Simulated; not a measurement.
Consider interstitial Mg in beta Si3N4, charge state +2. Level of theory: PBE, PAW (plane waves to 420 eV).

The input:

Input:
```yaml
crystal:
  lattice:
    - [15.3274176, 0.0, 0.0]
    - [-3.8318544, 6.63696651, 0.0]
    - [0.0, 0.0, 8.77979704]
  atoms:
    - { symbol: Si, position: [0.2030419, 0.1812242, 0.2527067] }
    - { symbol: Si, position: [0.2035899, 0.18031, 0.5824885] }
    - { symbol: Si, position: [0.2119363, 0.18794, 0.9104942] }
    - { symbol: Si, position: [0.7021895, 0.1798392, 0.2503725] }
    - { symbol: Si, position: [0.7021488, 0.1801912, 0.5830605] }
    - { symbol: Si, position: [0.6996833, 0.176541, 0.9171343] }
    - { symbol: Si, position: [0.1185426, 0.417942, 0.0858175] }
    - { symbol: Si, position: [0.1129056, 0.4064649, 0.4183651] }
    - { symbol: Si, position: [0.1118261, 0.404873, 0.7482645] }
    - { symbol: Si, position: [0.6117104, 0.403488, 0.0841051] }
    - { symbol: Si, position: [0.6127658, 0.4064044, 0.4171486] }
    - { symbol: Si, position: [0.6129493, 0.4065215, 0.7501136] }
    - { symbol: Si, position: [0.4102073, 0.225651, 0.2508149] }
    - { symbol: Si, position: [0.4103176, 0.2258783, 0.5834822] }
    - { symbol: Si, position: [0.4114213, 0.226549, 0.9165542] }
    - { symbol: Si, position: [0.9091623, 0.2250255, 0.2520221] }
    - { symbol: Si, position: [0.9091938, 0.2266939, 0.5821413] }
    - { symbol: Si, position: [0.9054027, 0.2291051, 0.9172364] }
    - { symbol: Si, position: [0.2998524, 0.8238356, 0.0836388] }
    - { symbol: Si, position: [0.2974677, 0.8205993, 0.4175796] }
    - { symbol: Si, position: [0.2972596, 0.8206222, 0.7502986] }
    - { symbol: Si, position: [0.7915743, 0.8198667, 0.0856502] }
    - { symbol: Si, position: [0.7958985, 0.8196624, 0.418151] }
    - { symbol: Si, position: [0.7964222, 0.8189013, 0.747988] }
    - { symbol: Si, position: [0.0926817, 0.7672927, 0.0944901] }
    - { symbol: Si, position: [0.0902704, 0.7733881, 0.4183238] }
    - { symbol: Si, position: [0.0903592, 0.7749514, 0.748471] }
    - { symbol: Si, position: [0.5879203, 0.7738865, 0.0840358] }
    - { symbol: Si, position: [0.5892087, 0.7747788, 0.4171635] }
    - { symbol: Si, position: [0.5893076, 0.7749181, 0.7498377] }
    - { symbol: Si, position: [0.386528, 0.5939816, 0.2507943] }
    - { symbol: Si, position: [0.3866679, 0.5941196, 0.5836474] }
    - { symbol: Si, position: [0.3877931, 0.5970857, 0.9166199] }
    - { symbol: Si, position: [0.8876505, 0.5951538, 0.2522362] }
    - { symbol: Si, position: [0.8865002, 0.5935166, 0.5821577] }
    - { symbol: Si, position: [0.8791881, 0.5840503, 0.9169368] }
    - { symbol: N, position: [0.3326595, 0.3320766, 0.2485767] }
    - { symbol: N, position: [0.3333154, 0.3331052, 0.5835741] }
    - { symbol: N, position: [0.3347425, 0.3355172, 0.9180451] }
    - { symbol: N, position: [0.8337399, 0.3349139, 0.2465184] }
    - { symbol: N, position: [0.8329079, 0.3337484, 0.5830107] }
    - { symbol: N, position: [0.831485, 0.331314, 0.9189331] }
    - { symbol: N, position: [0.1680369, 0.6686675, 0.0815971] }
    - { symbol: N, position: [0.1666696, 0.6664108, 0.417498] }
    - { symbol: N, position: [0.1658212, 0.6651152, 0.7538707] }
    - { symbol: N, position: [0.6647104, 0.6651292, 0.0824985] }
    - { symbol: N, position: [0.6661125, 0.6674097, 0.4171622] }
    - { symbol: N, position: [0.6667938, 0.6684395, 0.7521826] }
    - { symbol: N, position: [0.1466143, 0.3302767, 0.2510203] }
    - { symbol: N, position: [0.1461306, 0.3278808, 0.5841312] }
    - { symbol: N, position: [0.1383913, 0.3139099, 0.9144248] }
    - { symbol: N, position: [0.6486645, 0.3335335, 0.2501078] }
    - { symbol: N, position: [0.647956, 0.3326896, 0.5837352] }
    - { symbol: N, position: [0.6483021, 0.3332682, 0.9173172] }
    - { symbol: N, position: [0.48161, 0.292482, 0.0840029] }
    - { symbol: N, position: [0.4819931, 0.2938748, 0.4167463] }
    - { symbol: N, position: [0.4823922, 0.295062, 0.7500939] }
    - { symbol: N, position: [0.9840058, 0.2870376, 0.083332] }
    - { symbol: N, position: [0.9820069, 0.2951508, 0.4163958] }
    - { symbol: N, position: [0.9810475, 0.2962785, 0.7498221] }
    - { symbol: N, position: [0.3337046, 0.9640161, 0.2505858] }
    - { symbol: N, position: [0.333981, 0.9639961, 0.5841546] }
    - { symbol: N, position: [0.3338272, 0.965226, 0.91673] }
    - { symbol: N, position: [0.8342806, 0.9639771, 0.2507132] }
    - { symbol: N, position: [0.8354949, 0.96526, 0.5838491] }
    - { symbol: N, position: [0.8448939, 0.9565269, 0.9160501] }
    - { symbol: N, position: [0.3514273, 0.6676021, 0.0834665] }
    - { symbol: N, position: [0.351651, 0.6681332, 0.4170714] }
    - { symbol: N, position: [0.3509191, 0.6671679, 0.750628] }
    - { symbol: N, position: [0.8563259, 0.6836856, 0.0883935] }
    - { symbol: N, position: [0.8531508, 0.6717482, 0.4164036] }
    - { symbol: N, position: [0.8527131, 0.6695336, 0.7494613] }
    - { symbol: N, position: [0.1562728, 0.0325862, 0.0779013] }
    - { symbol: N, position: [0.1640238, 0.0348301, 0.4166965] }
    - { symbol: N, position: [0.1654318, 0.035925, 0.7497974] }
    - { symbol: N, position: [0.6654364, 0.0352729, 0.0839999] }
    - { symbol: N, position: [0.6653921, 0.0367306, 0.4165433] }
    - { symbol: N, position: [0.6657908, 0.0366193, 0.7501287] }
    - { symbol: N, position: [0.0184176, 0.7038366, 0.2504143] }
    - { symbol: N, position: [0.0174333, 0.7050676, 0.5840253] }
    - { symbol: N, position: [0.0199053, 0.7162762, 0.9226405] }
    - { symbol: N, position: [0.5170876, 0.7054155, 0.2505819] }
    - { symbol: N, position: [0.5174917, 0.7063273, 0.5838168] }
    - { symbol: N, position: [0.5178249, 0.7082267, 0.9165782] }
    - { symbol: Mg, position: [0.0010554, -0.0054565, 0.0044196] }
  symmetry: { detect: false }
basis:
  ecutwfc: 420
  ecutrho_ratio: 4
  xc_grid: 2
kpoints:
  mp_grid: { grid: [1, 1, 1] }
hamiltonian:
  xc: pbe
  dispersion: none
  pseudopotentials: { kind: paw }
total_charge: 2
scf:
  occupations: { method: fermi_dirac, width: 0.01 }
  n_extra_bands: 17
  lower_state_search: "off"
relax:
  f_tol: 0.025
  max_steps: 70
  adjacent_minimum: "off"
  escape_saddle: false
output:
  forces: true
```

Output (shortened: later set-up and iteration lines, positions, band rows cut):

```
Relaxation: its limit of steps is 70 (relax.max_steps)
WARN dft: RAYON_NUM_THREADS=4 ignored (pool sized by the plan → 4); use --threads N
Pseudopotentials: kind: paw
Pseudopotential: Si, paw, valence charge 4
Pseudopotential: N, paw, valence charge 5
Pseudopotential: Mg, paw, valence charge 10
Functional definition: PBE
Crystal: 85 atoms, lattice volume = 893.147 Å³
Basis set: ecut = 420 eV, 17473 PW (Γ), exchange–correlation on 216×108×120 points (8 copies of the dense FFT grid, shifted against one another)
Bands: 213, of which v1, the nominal top of the filled ones, is band 196 counted from 1 (195 counted from 0)
Symmetry: 1 space group operations
k-points: 1
Initial density: superposition of atomic densities (neutral atoms scaled as one to the charged cell's electrons …
Initial wavefunctions: pseudopotential atomic-orbital guess
Eigensolver: davidson (1 slots, one band per worker (no LLC map))
Functional: x = pbe(κ = 0.804, μ = 0.2195149727645171), c = pbe(β = 0.06672455060314922)
SCF iter   1: F=—  HF=-43350.917922 eV  |F-HF|=—  |Δ(HF+E_count)|=         —  Δρ=8.67e-3  dr2=6.36e-1  ethr=1.77e-3  ⟨swp⟩=8.0  Hψ=1163  notcnv=0  defer=3
all-band conjugate gradients solve this SCF's bands
preconditioner: auto → Resta (q_TF=auto, 2.378 Å⁻¹)
SCF iter   2: F=—  HF=-43350.743451 eV  |F-HF|=—  |Δ(HF+E_count)|=   1.74e-1  Δρ=2.32e-3  dr2=4.98e-2  ethr=1.62e-4  ⟨swp⟩=2.0  Hψ=464  notcnv=0  defer=10
SCF iter   3: F=—  HF=-43350.740099 eV  |F-HF|=—  |Δ(HF+E_count)|=   3.35e-3  Δρ=1.12e-3  dr2=1.41e-2  ethr=1.27e-5  ⟨swp⟩=3.0  Hψ=413  notcnv=0  defer=10
SCF iter   4: F=—  HF=-43350.739900 eV  |F-HF|=—  |Δ(HF+E_count)|=   1.99e-4  Δρ=2.08e-4  dr2=7.01e-4  ethr=3.59e-6  ⟨swp⟩=3.0  Hψ=412  notcnv=0  defer=10
SCF iter   5: F=—  HF=-43350.740407 eV  |F-HF|=—  |Δ(HF+E_count)|=   5.07e-4  Δρ=1.36e-4  dr2=1.92e-4  ethr=1.79e-7  ⟨swp⟩=2.0  Hψ=410  notcnv=0  defer=10
SCF iter   6: F=—  HF=-43350.740471 eV  |F-HF|=—  |Δ(HF+E_count)|=   6.38e-5  Δρ=4.58e-5  dr2=2.29e-5  ethr=4.91e-8  ⟨swp⟩=2.0  Hψ=398  notcnv=0  defer=10
SCF iter   7: F=-43350.740496 eV  HF=-43350.740493 eV  |F-HF|=2.81e-6  |Δ(HF+E_count)|=   2.20e-5  Δρ=1.50e-5  dr2=2.22e-6  ethr=3.99e-9  ⟨swp⟩=4.0  Hψ=769  notcnv=0
SCF 1 converged in 7 iterations: F = -43350.740496 eV  dr2 = 2.22e-6
relax step   1: F+E_penalty+E_count = -43350.74049586 eV  Δ(F+E_penalty+E_count) = +0.000e0 eV  max|allowed force component| = 2.640e0 eV/Å  Δτ_max = 0.0000 Å  (7 SCF iters, dr2 threshold 1.56e-5 eV, accepted)
density extrapolation: transplant  |δρ|_rms = 8.226e-2 e/Å³  SAD shift = 5.299e-2 e/Å³
SCF 2 converged in 5 iterations: F = -43351.261329 eV  dr2 = 2.12e-5
relax step   2: F+E_penalty+E_count = -43351.26132905 eV  Δ(F+E_penalty+E_count) = -5.208e-1 eV  max|allowed force component| = 1.372e0 eV/Å  Δτ_max = 0.0579 Å  (5 SCF iters, dr2 threshold 1.00e-4 eV, accepted)
density extrapolation: transplant  |δρ|_rms = 8.216e-2 e/Å³  SAD shift = 1.461e-1 e/Å³
SCF 3 converged in 6 iterations: F = -43351.378027 eV  dr2 = 6.36e-6
relax step   3: F+E_penalty+E_count = -43351.37802652 eV  Δ(F+E_penalty+E_count) = -1.167e-1 eV  max|allowed force component| = 5.515e-1 eV/Å  Δτ_max = 0.1675 Å  (6 SCF iters, dr2 threshold 1.00e-4 eV, accepted)
density extrapolation: transplant  |δρ|_rms = 8.207e-2 e/Å³  SAD shift = 9.335e-2 e/Å³
SCF 4 converged in 5 iterations: F = -43351.430342 eV  dr2 = 1.01e-5
relax step   4: F+E_penalty+E_count = -43351.43034212 eV  Δ(F+E_penalty+E_count) = -5.232e-2 eV  max|allowed force component| = 1.074e-1 eV/Å  Δτ_max = 0.1055 Å  (5 SCF iters, dr2 threshold 4.92e-5 eV, accepted)
density extrapolation: transplant  |δρ|_rms = 8.208e-2 e/Å³  SAD shift = 5.697e-2 e/Å³
SCF 5 converged in 7 iterations: F = -43351.431575 eV  dr2 = 4.58e-8
relax step   5: F+E_penalty+E_count = -43351.43157460 eV  Δ(F+E_penalty+E_count) = -1.232e-3 eV  max|allowed force component| = 1.085e-1 eV/Å  Δτ_max = 0.0634 Å  (7 SCF iters, dr2 threshold 7.21e-7 eV, accepted)
density extrapolation: transplant  |δρ|_rms = 8.208e-2 e/Å³  SAD shift = 1.227e-2 e/Å³
SCF 6 converged in 6 iterations: F = -43351.436339 eV  dr2 = 1.91e-7
relax step   6: F+E_penalty+E_count = -43351.43633936 eV  Δ(F+E_penalty+E_count) = -4.765e-3 eV  max|allowed force component| = 3.670e-2 eV/Å  Δτ_max = 0.0125 Å  (6 SCF iters, dr2 threshold 7.35e-7 eV, accepted)
density extrapolation: transplant  |δρ|_rms = 8.208e-2 e/Å³  SAD shift = 5.436e-3 e/Å³
SCF 7 converged in 5 iterations: F = -43351.436704 eV  dr2 = 5.26e-8
relax step   7: F+E_penalty+E_count = -43351.43670383 eV  Δ(F+E_penalty+E_count) = -3.645e-4 eV  max|allowed force component| = 1.384e-2 eV/Å  Δτ_max = 0.0060 Å  (5 SCF iters, accepted)
SCF converged after 5 iterations
Stability not checked (too_few_readings)
Free energy (F): -43351.436704 eV
Harris-Foulkes:  -43351.436704 eV  (|F-HF|=1.70e-9)
Internal energy: -43351.436704 eV  (E = F + TS)
E sigma→0 (E₀):  -43351.436704 eV
Fermi energy:    10.125112 eV
--- Per-component energies (eV) ---
  E_band       = 55.772703
  E_kinetic    = 8138.642312
  E_local      = -14413.776967  (includes V_loc(G=0)·N_el)
  E_nonlocal   = 3135.027412
  E_hartree    = 4870.505849
  E_xc         = -4964.886637
  E_vxc        = -5476.488391  (∫ρ·V_xc dr)
  E_paw        = -24890.976962  (= ΣΔE_a)
  E_vpaw       = -1068.640419  (= ΣTr[D̂ρ^β])
  E_aug_tail   = 0.005020  (compensation charges beyond the density's cutoff)
  E_ewald      = -15225.976730
  E_smearing   = -0.000000  (= −TS)
  E_closure    = -0.000000  (closes the sum)
  E_deformation_potential = 32.611488  (in the stress; not in F)
  Σ components = -43351.436704   (vs F -43351.436704, Δ=0.00e0)
  [band-id]    e_kinetic+e_local+e_nonlocal+2·e_hartree+e_vxc+e_vpaw+e_augmentation_tail = 55.780665   (vs E_band 55.772703, Δ=7.96e-3)
--- Forces (eV/Å), atoms counted from 1 ---
  atom   1  Si     0.00517653     0.00341862     0.00221248
  atom   2  Si     0.00061587    -0.00182535     0.00268518
  atom   3  Si    -0.01383793    -0.00006100    -0.00568641
  atom   4  Si    -0.00107956    -0.00159055    -0.00048080
  atom   5  Si     0.00089492     0.00030583     0.00169791
  atom   6  Si     0.00470452     0.00343076    -0.00173381
  atom   7  Si     0.00389616     0.00064547    -0.00771080
  atom   8  Si    -0.00075821    -0.00269605     0.00247735
  atom   9  Si     0.00174285    -0.00806992     0.00168475
  atom  10  Si     0.00008371    -0.00640421    -0.00107801
  atom  11  Si     0.00005053    -0.00441799     0.00152849
  atom  12  Si    -0.00020683    -0.00235455    -0.00036623
  atom  13  Si     0.00099906     0.00389172    -0.00055726
  atom  14  Si    -0.00076530     0.00400165     0.00118211
  atom  15  Si    -0.00294419     0.00538142    -0.00033660
  atom  16  Si    -0.00401318     0.00708303     0.00184638
  atom  17  Si     0.00092448     0.00575292     0.00127928
  atom  18  Si     0.00490014    -0.00397800    -0.01063403
  atom  19  Si     0.00326187     0.00025223    -0.00150538
  atom  20  Si     0.00101381    -0.00127333     0.00135002
  atom  21  Si    -0.00066158    -0.00128914    -0.00001951
  atom  22  Si    -0.00723900    -0.00593585    -0.00625448
  atom  23  Si    -0.00062148    -0.00484410     0.00345739
  atom  24  Si     0.00565031    -0.00291807     0.00119102
  atom  25  Si     0.00866208    -0.00848582    -0.00575773
  atom  26  Si     0.00483543    -0.00049728     0.00304731
  atom  27  Si     0.00161711    -0.00032673    -0.00255115
  atom  28  Si    -0.00087441     0.00018587    -0.00058946
  atom  29  Si     0.00097461    -0.00273845     0.00101968
  atom  30  Si     0.00339790    -0.00131447    -0.00002475
  atom  31  Si    -0.00174496     0.00477151    -0.00108223
  atom  32  Si    -0.00237060     0.00339526     0.00208109
  atom  33  Si    -0.00040167     0.00122553     0.00017168
  atom  34  Si    -0.00441165     0.00187720     0.00236473
  atom  35  Si    -0.00462582     0.00735587     0.00447845
  atom  36  Si     0.00158946     0.01106334    -0.00707148
  atom  37  N      0.00019247    -0.00482657    -0.00038713
  atom  38  N      0.00310851    -0.00198513    -0.00078180
  atom  39  N      0.00491901    -0.00370057    -0.00021085
  atom  40  N      0.00367075    -0.00400066     0.00035287
  atom  41  N      0.00143391    -0.00686872     0.00060886
  atom  42  N     -0.00190039    -0.00648684     0.00200810
  atom  43  N     -0.00578543     0.00574539     0.00212207
  atom  44  N     -0.00347321     0.00310643     0.00063361
  atom  45  N     -0.00464648     0.00499887     0.00079184
  atom  46  N     -0.00121519     0.00352882     0.00039023
  atom  47  N     -0.00089642     0.00533092    -0.00094722
  atom  48  N     -0.00347292     0.00364513    -0.00022343
  atom  49  N     -0.00168659    -0.00074299     0.00089667
  atom  50  N     -0.00120268     0.00390653    -0.00112894
  atom  51  N      0.00264979     0.00416960     0.00164893
  atom  52  N      0.00212190     0.00476989    -0.00159511
  atom  53  N      0.00011820     0.00441481    -0.00059785
  atom  54  N     -0.00038497     0.00295493     0.00181288
  atom  55  N      0.00152893    -0.00198156     0.00026519
  atom  56  N      0.00076405    -0.00226077    -0.00046454
  atom  57  N      0.00209409    -0.00246144     0.00020006
  atom  58  N      0.00410446    -0.00296247     0.00349738
  atom  59  N      0.00307164    -0.00080985    -0.00114707
  atom  60  N     -0.00198139     0.00314392     0.00221423
  atom  61  N     -0.00075517    -0.00067656    -0.00006262
  atom  62  N      0.00009569    -0.00131373    -0.00076007
  atom  63  N      0.00059779    -0.00218308     0.00061443
  atom  64  N      0.00475030    -0.00033298    -0.00126191
  atom  65  N      0.00013105    -0.00223089    -0.00095878
  atom  66  N     -0.00148296     0.00155627     0.00406978
  atom  67  N     -0.00118039    -0.00146990     0.00112740
  atom  68  N     -0.00016093    -0.00081891    -0.00082810
  atom  69  N     -0.00066082    -0.00029951    -0.00155843
  atom  70  N      0.00450584     0.00257065     0.00307988
  atom  71  N      0.00006568     0.00061172    -0.00263557
  atom  72  N     -0.00071328    -0.00568990    -0.00264356
  atom  73  N     -0.00434470     0.00025733     0.00290607
  atom  74  N     -0.00346459    -0.00201847    -0.00051352
  atom  75  N      0.00412477     0.00105776    -0.00148360
  atom  76  N     -0.00273162    -0.00068719     0.00136347
  atom  77  N     -0.00337122     0.00052391    -0.00157844
  atom  78  N     -0.00449405     0.00026141     0.00051413
  atom  79  N     -0.00411360     0.00031332    -0.00339712
  atom  80  N      0.00132494    -0.00067862    -0.00027635
  atom  81  N     -0.00145612    -0.00435913     0.00509789
  atom  82  N      0.00199776    -0.00067186     0.00056689
  atom  83  N      0.00157404    -0.00109120    -0.00034813
  atom  84  N      0.00131893    -0.00030043    -0.00018930
  atom  85  Mg    -0.00318506     0.00402815     0.00688734
  max |Σ_I F_I| component: 6.07e-5 eV/Å
--- Band table ---
  band table: none
--- Relaxed structure (7 steps of the walk, 7 accepted, 0 SCFs on fresh bases) ---
  F+E_penalty+E_count = -43351.43670383 eV   max|allowed force component| = 1.384e-2 eV/Å
```
